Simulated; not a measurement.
## A computed series for SrHfO3: carrier doping

The reference is SrHfO₃ in the cubic perovskite structure (space group Pm-3m, No. 221; a = 4.1058 Å).

Carriers are added at fixed cell with a uniform background; the Fermi–Dirac width is that of 300 K.

Method: PBEsol, no spin-orbit coupling, not spin-polarised. Holes in flat oxygen bands can become magnetic, which would shift the Fermi level; this was not tested.

Notes on the quantities. Fermi level from band edge: Fermi level relative to the doped band's edge (positive inside the band; to 0.05 eV).

| hole density (10^21 cm⁻³) | Fermi level from band edge (eV) |
|---|---|
| 3 | 0.10 |
| 5 | 0.15 |
| 7 | ? |
| 20 | 0.40 |

Q: Fit E_F = C n^s, fitted as a line in log–log form (a parabolic band gives s = 2/3) to the rows shown and predict the withheld row.

A: Least squares on the printed values gives C = 0.05 eV, s = 0.73 (largest residual 0.00 eV); this predicts 0.19 eV, and the run gives 0.20 eV, in agreement.

Charged cell with a jellium background: band edges are those of the host's band count, energies are not comparable with the neutral cell, and many-body gap narrowing is missing. Whether these cells are dynamically stable was not tested. Many cubic perovskites are stable only at high temperature; tilts and polar distortions were not tested.
